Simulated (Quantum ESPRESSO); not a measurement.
A self-consistent single point of MnF₂ (P4_2/mnm, 6 atoms in the cell) with Quantum ESPRESSO.

Method: PBE, PseudoDojo stringent norm-conserving (PBE) pseudopotentials (plane waves; Quantum ESPRESSO).

```
MnF2
1.0
    4.87306     0.00000     0.00000
    0.00000     4.87306     0.00000
    0.00000     0.00000     3.31043
Mn F
2 4
Direct
  0.50000   0.50000   0.50000
  0.00000   0.00000   0.00000
  0.69517   0.69517   0.00000
  0.30483   0.30483   0.00000
  0.80483   0.19517   0.50000
  0.19517   0.80483   0.50000
```
Moments meant for the start (each program seeds them in its own way; μB, in the order of the atoms Mn Mn F F F F): 4.0 4.0 0.0 0.0 0.0 0.0.

Reference input (self-consistent single point, DFT, PBEsol+U, plane waves, PseudoDojo standard norm-conserving (PBESOL) pseudopotentials): ecutwfc = 100 Ry; occupations = smearing; smearing = gauss; degauss = 0.0036749 Ry; nspin = 2; potentials = {Mn: Mn.upf, F: F.upf}; K_POINTS = automatic 5 5 7 0 0 0; HUBBARD = atomic; U Mn-3d 3.9 eV; conv_thr = 1e-09 Ry; mixing_beta = 0.5. This run's input differs from it in these lines:

```diff
@@ -12,3 +12,3 @@
  ntyp = 2
- ecutwfc = 100
+ ecutwfc = 130
  occupations = 'smearing'
@@ -34,3 +34,3 @@
 K_POINTS {automatic}
-5 5 7  0 0 0
+3 3 5  0 0 0
 CELL_PARAMETERS {angstrom}
@@ -39,4 +39,2 @@
    0.0000000000     0.0000000000     3.3104300000
-HUBBARD {atomic}
-U Mn-3d 3.9
```

The program printed (abridged):

```
     Self-consistent Calculation

     iteration #  1     ecut=   130.00 Ry     beta= 0.50

     total energy              =    -635.88631944 Ry
     estimated scf accuracy    <       0.60626587 Ry

     total magnetization       =    10.00 Bohr mag/cell
     absolute magnetization    =    10.00 Bohr mag/cell

     iteration #  2     ecut=   130.00 Ry     beta= 0.50

     total energy              =    -636.04974934 Ry
     estimated scf accuracy    <       0.11745855 Ry

     total magnetization       =    10.00 Bohr mag/cell
     absolute magnetization    =    10.00 Bohr mag/cell

     iteration #  3     ecut=   130.00 Ry     beta= 0.50

   [... lines left out ...]
     estimated scf accuracy    <          5.2E-09 Ry

     total magnetization       =    10.00 Bohr mag/cell
     absolute magnetization    =    10.00 Bohr mag/cell

     iteration # 11     ecut=   130.00 Ry     beta= 0.50

     Magnetic moment per site  (integrated on atomic sphere of radius R)
     atom   1 (R=0.178)  charge= 12.3478  magn=  4.1905
     atom   2 (R=0.178)  charge= 12.3478  magn=  4.1905
     atom   3 (R=0.178)  charge=  6.7102  magn=  0.1038
     atom   4 (R=0.178)  charge=  6.7102  magn=  0.1038
     atom   5 (R=0.178)  charge=  6.7102  magn=  0.1038
     atom   6 (R=0.178)  charge=  6.7102  magn=  0.1038
     End of self-consistent calculation

     the Fermi energy is     8.2594 ev

!    total energy              =    -636.08202448 Ry
     estimated scf accuracy    <          1.8E-10 Ry
     smearing contrib. (-TS)   =      -0.00000000 Ry
     internal energy E=F+TS    =    -636.08202448 Ry

     total magnetization       =    10.00 Bohr mag/cell
     absolute magnetization    =    10.00 Bohr mag/cell

     convergence has been achieved in  11 iterations

     Forces acting on atoms (cartesian axes, Ry/au):

     atom    1 type  1   force =     0.00000000    0.00000000   -0.00000000
     atom    2 type  1   force =     0.00000000    0.00000000   -0.00000000
     atom    3 type  2   force =     0.00036703    0.00036703   -0.00000000
     atom    4 type  2   force =    -0.00036703   -0.00036703   -0.00000000
   [... lines left out ...]

     Total force =     0.001038     Total SCF correction =     0.000006

          total   stress  (Ry/bohr**3)                   (kbar)     P=       34.25
   0.00022655   0.00000000   0.00000000           33.33        0.00        0.00
   0.00000000   0.00022655   0.00000000            0.00       33.33        0.00
   0.00000000   0.00000000   0.00024535            0.00        0.00       36.09

   JOB DONE.
```

The run converged in 11 iterations. Against the reference run the pressure goes from 2.98 to 3.42 GPa, the largest force goes from 0.009 to 0.013 eV/Å, the gap on the mesh goes from 2.154 to 1.150 eV and the size of the net moment stays at 1.67 μB/atom.

The starting cell comes from a database of computed structures (which also holds hypothetical and non-ambient phases and stackings), without a prior relaxation at this level. Both runs are ferromagnetic, as set by the typed start, whereas the ground state of rutile MnF₂ is antiferromagnetic, so the gaps and pressures here belong to the ferromagnetic state. With a pressure of about 3 GPa the cell is away from its equilibrium volume at this level.

Cost on one core of a shared machine: roughly 50 s.
